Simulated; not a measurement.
## BaTiO3, response to strain

Base system: BaTiO3 in the cubic perovskite structure (space group Pm-3m, No. 221).

```yaml
crystal:
  lattice:
    - [3.97019, 0.00000, 0.00000]
    - [0.00000, 3.97019, 0.00000]
    - [0.00000, 0.00000, 3.97019]
  atoms:
    - { symbol: Ba, position: [0.00000, 0.00000, 0.00000] }
    - { symbol: Ti, position: [0.50000, 0.50000, 0.50000] }
    - { symbol: O, position: [0.00000, 0.50000, 0.50000] }
    - { symbol: O, position: [0.50000, 0.50000, 0.00000] }
    - { symbol: O, position: [0.50000, 0.00000, 0.50000] }
```

Strains are applied to the cell and any free atomic positions relax.

Level of theory: PBEsol, no spin-orbit coupling, earlier PAW set.

Notes on the quantities. energy relative to the base: free energy F.

```csv
isotropic strain (%),energy relative to the base (meV/atom)
-1.78,21.3
-0.36,?
0,0.0
3.45,66.9
4.28,100.2
```

Question: Fit ΔE = Aε² + Bε³ (ε in %) to the rows shown and predict the withheld row.

Answer: Least squares on the printed values gives A = 6.34 and B = -0.20 meV/atom (largest residual 0.2 meV/atom); this predicts 0.8 meV/atom, and the run gives 0.8 meV/atom, in agreement.

No phonon test of stability was made. The final runs are not spin-polarised. Many cubic perovskites are stable only at high temperature; tilts and polar distortions were not tested. This is not the structure that BaTiO3 has at room temperature and ambient pressure.
